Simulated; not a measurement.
Take SrO in the rock salt structure (space group Fm-3m, No. 225; a = 5.195 Å) as the base. Axes: x, y, z lie along the cube axes.

The values are results of plane-wave PAW DFT at the PBE level (unnamed code 420 eV), no spin-orbit coupling, not measurements.

Strains are applied to the cell and any free atomic positions relax; under biaxial strain the out-of-plane vector relaxes too.

One change was made to it. Results:

```csv
quantity,base,after
energy relative to the base (free energy F),0 meV/atom,+0.5 meV/atom
"pressure (mean of the normal stresses, compression positive)",0.00 GPa,-0.58 GPa
```

Q: What was done to the base?
A) biaxial strain +1.50 %, plane normal [001], relaxed out of plane
B) biaxial strain +2.50 %, plane normal [001], relaxed out of plane
C) biaxial strain +0.50 %, plane normal [001], relaxed out of plane
D) biaxial strain +2.00 %, plane normal [001], relaxed out of plane
E) biaxial strain −1.00 %, plane normal [001], relaxed out of plane

A: C, biaxial strain +0.50 %, plane normal [001], relaxed out of plane. For comparison, the energy relative to the base in the other runs: biaxial strain −1.00 %, plane normal [001], relaxed out of plane gives +2.1 meV/atom; biaxial strain +2.00 %, plane normal [001], relaxed out of plane gives +7.2 meV/atom; biaxial strain +2.50 %, plane normal [001], relaxed out of plane gives +11 meV/atom; biaxial strain +1.50 %, plane normal [001], relaxed out of plane gives +4.1 meV/atom.

No phonon test of stability was made.
